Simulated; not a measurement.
We look at the energy of configuration A over configuration B. The value is E(A) − E(B).

Cell A: bcc Nb with two tilt grain boundaries per cell and an interstitial O atom in one of the boundaries, composition Nb88O, 8.36 g/cm³, with a, b and their angle held at those of Nb (bcc, Im-3m); spin state with PBE: run without spin, k-point mesh 6×4×2.
```
Nb88O
1.0
    6.62304     0.00000     0.00000
    0.00000    10.47183    -0.05138
    0.00000    -0.11547    23.45024
Nb O
88 1
Direct
  0.75007   0.96710   0.96450
  0.00000   0.75416   0.01543
  0.00000   0.44586   0.07176
  0.00000   0.14623   0.10754
  0.00000   0.83785   0.15542
  0.00000   0.54308   0.19888
  0.00000   0.24194   0.24374
  0.00000   0.94477   0.28863
  0.00000   0.64629   0.33483
  0.00000   0.34888   0.37754
  0.00000   0.04134   0.42333
  0.00000   0.74185   0.46323
  0.00000   0.44183   0.51629
  0.50000   0.46716   0.96431
  0.25011   0.25566   0.01536
  0.25001   0.94524   0.07179
  0.25008   0.64615   0.10798
  0.25011   0.33823   0.15546
  0.24992   0.04267   0.19821
  0.24991   0.74194   0.24406
  0.24964   0.44539   0.28876
  0.24930   0.14570   0.33282
  0.24937   0.84876   0.37761
  0.25015   0.54166   0.42383
  0.25136   0.24220   0.46223
  0.25317   0.95179   0.51660
  0.24993   0.96710   0.96450
  0.25022   0.66438   0.92313
  0.25007   0.35675   0.87823
  0.24985   0.05685   0.83531
  0.24987   0.75589   0.78915
  0.24973   0.45759   0.74434
  0.24925   0.15580   0.70016
  0.24947   0.85698   0.65589
  0.25038   0.54772   0.60910
  0.25147   0.24655   0.57081
  0.50000   0.74250   0.46306
  0.50000   0.75551   0.01540
  0.50000   0.16426   0.92335
  0.50000   0.85624   0.87842
  0.50000   0.55717   0.83487
  0.50000   0.25663   0.78944
  0.50000   0.95664   0.74521
  0.50000   0.65503   0.69859
  0.50000   0.35803   0.65617
  0.50000   0.04860   0.61357
  0.50000   0.74797   0.57061
  0.50000   0.45160   0.51652
  0.50000   0.44561   0.07178
  0.50000   0.14610   0.10752
  0.50000   0.83770   0.15550
  0.50000   0.54294   0.19871
  0.50000   0.24252   0.24349
  0.50000   0.94436   0.28805
  0.50000   0.64550   0.33462
  0.50000   0.34981   0.37689
  0.50000   0.04235   0.41943
  0.00000   0.46746   0.96434
  0.74989   0.25566   0.01536
  0.74999   0.94524   0.07179
  0.74992   0.64615   0.10798
  0.74989   0.33823   0.15546
  0.75008   0.04267   0.19821
  0.75009   0.74194   0.24406
  0.75036   0.44539   0.28876
  0.75070   0.14570   0.33282
  0.75063   0.84876   0.37761
  0.74985   0.54166   0.42383
  0.74864   0.24220   0.46223
  0.74683   0.95179   0.51660
  0.74978   0.66438   0.92313
  0.74993   0.35675   0.87823
  0.75015   0.05685   0.83531
  0.75013   0.75589   0.78915
  0.75027   0.45759   0.74434
  0.75075   0.15580   0.70016
  0.75053   0.85698   0.65589
  0.74962   0.54772   0.60910
  0.74853   0.24655   0.57081
  0.00000   0.16441   0.92325
  0.00000   0.85635   0.87849
  0.00000   0.55738   0.83472
  0.00000   0.25629   0.78920
  0.00000   0.95698   0.74464
  0.00000   0.65579   0.69827
  0.00000   0.35706   0.65544
  0.00000   0.04761   0.60976
  0.00000   0.74684   0.57065
  0.50000   0.09580   0.51625
```

Cell B: the same pair of grain boundaries with the O atom at an octahedral site inside a grain, composition Nb88O, 8.36 g/cm³, with a, b and their angle held at those of Nb (bcc, Im-3m); spin state with PBE: run without spin, k-point mesh 6×4×2.
```
CELL_PARAMETERS angstrom
      6.62304     0.00000     0.00000
      0.00000    10.47195     0.01159
      0.00000     0.02605    23.45102
ATOMIC_POSITIONS crystal
  Nb 0.74956 0.96865 0.96511
  Nb 0.00001 0.75613 0.01604
  Nb 0.00001 0.44533 0.07249
  Nb 0.00001 0.14535 0.10826
  Nb 0.00001 0.83612 0.15604
  Nb 0.00001 0.54004 0.19888
  Nb 0.00001 0.23799 0.24406
  Nb 0.00001 0.93976 0.28857
  Nb 0.00001 0.63995 0.33418
  Nb 0.00001 0.34152 0.37755
  Nb 0.00001 0.03433 0.42263
  Nb 0.00001 0.73321 0.46273
  Nb 0.00001 0.44514 0.51455
  Nb 0.50001 0.46675 0.96314
  Nb 0.25102 0.25606 0.01587
  Nb 0.25037 0.94541 0.07227
  Nb 0.24996 0.64563 0.10842
  Nb 0.25047 0.33626 0.15571
  Nb 0.25001 0.04026 0.19889
  Nb 0.25016 0.73805 0.24440
  Nb 0.25004 0.43955 0.28844
  Nb 0.24986 0.13964 0.33438
  Nb 0.25050 0.84147 0.37790
  Nb 0.25030 0.53431 0.42261
  Nb 0.25051 0.23242 0.46309
  Nb 0.25093 0.94445 0.51501
  Nb 0.25046 0.96865 0.96511
  Nb 0.25129 0.66646 0.92399
  Nb 0.24880 0.35861 0.87898
  Nb 0.25208 0.06000 0.83544
  Nb 0.24959 0.76221 0.78928
  Nb 0.20381 0.46185 0.74414
  Nb 0.24917 0.15817 0.69877
  Nb 0.25156 0.86323 0.65523
  Nb 0.24948 0.55414 0.60657
  Nb 0.25017 0.25152 0.57045
  Nb 0.50001 0.73027 0.46477
  Nb 0.50001 0.75568 0.01597
  Nb 0.50001 0.16588 0.92293
  Nb 0.50001 0.85838 0.87883
  Nb 0.50001 0.56058 0.83337
  Nb 0.50001 0.26340 0.78843
  Nb 0.50001 0.96176 0.74461
  Nb 0.50001 0.65724 0.69925
  Nb 0.50001 0.36426 0.65606
  Nb 0.50001 0.05500 0.60867
  Nb 0.50001 0.75511 0.57241
  Nb 0.50001 0.44293 0.51581
  Nb 0.50001 0.44696 0.07111
  Nb 0.50001 0.14561 0.10818
  Nb 0.50001 0.83628 0.15601
  Nb 0.50001 0.53999 0.19856
  Nb 0.50001 0.23805 0.24409
  Nb 0.50001 0.93961 0.28884
  Nb 0.50001 0.63983 0.33472
  Nb 0.50001 0.34170 0.37755
  Nb 0.50001 0.03388 0.42282
  Nb 0.00001 0.46812 0.96570
  Nb 0.74900 0.25606 0.01587
  Nb 0.74965 0.94541 0.07227
  Nb 0.75006 0.64563 0.10842
  Nb 0.74955 0.33626 0.15571
  Nb 0.75001 0.04026 0.19889
  Nb 0.74986 0.73805 0.24440
  Nb 0.74998 0.43955 0.28844
  Nb 0.75016 0.13964 0.33438
  Nb 0.74951 0.84147 0.37790
  Nb 0.74972 0.53431 0.42261
  Nb 0.74951 0.23242 0.46309
  Nb 0.74909 0.94445 0.51501
  Nb 0.74873 0.66646 0.92399
  Nb 0.75122 0.35861 0.87898
  Nb 0.74794 0.06000 0.83544
  Nb 0.75043 0.76221 0.78928
  Nb 0.79621 0.46185 0.74414
  Nb 0.75084 0.15817 0.69877
  Nb 0.74846 0.86323 0.65523
  Nb 0.75054 0.55414 0.60657
  Nb 0.74985 0.25152 0.57045
  Nb 0.00001 0.16579 0.92454
  Nb 0.00001 0.86061 0.87883
  Nb 0.00001 0.56418 0.83825
  Nb 0.00001 0.25329 0.79084
  Nb 0.00001 0.96131 0.74441
  Nb 0.00001 0.66742 0.69666
  Nb 0.00001 0.35850 0.65181
  Nb 0.00001 0.05248 0.60829
  Nb 0.00001 0.75359 0.56976
  O  0.50001 0.46127 0.74492
```

All numbers come from an electronic-structure code, plane waves with PAW, the program's default PAW set, cutoff 420 eV, 500 eV for r2SCAN. The structures are at rest with PBE, within the held lattices; other levels are single points on them. Neutral cells; Fermi-Dirac smearing of at most 0.10 eV in the solids, energies taken to zero width. The lattices are those relaxed with PBE or held as stated, so at other levels the solids can be strained, which adds to the spread. Larger cells are relaxed from a start prepared with the learned potential CHGNet, on a coarser mesh till forces fall under 0.03 eV/Å, which some starts already meet. A dispersion term (D3(BJ), or D4 for r2SCAN) was computed beside these levels and is taken off wherever the name lacks it. The PAW files were made for PBE and serve at the other functionals too. Space groups of crystals are read within 0.01 Å. No zero-point or thermal terms. The structures are the rest points that the relaxations reached, not proven lowest. The d electrons get no Hubbard U. Values are for these cell sizes. Cell A has symmetry Pm within 0.02 Å and got no random move, so less symmetric positions, which may lie lower, weren't tried. Cell B has symmetry Pm within 0.02 Å and got no random move, so less symmetric positions, which may lie lower, weren't tried.

### Question
Predict the value from r2SCAN.

### Answer
-0.69 eV for A less B, so A lies lower.

### Question
What do the other levels give, and how wide is the spread?

### Answer
| Level | value (eV) | less r2SCAN |
|---|---|---|
| PBE | -0.82 | -0.13 |

The levels shown span 0.13 eV, from PBE (-0.82) to r2SCAN (-0.69).
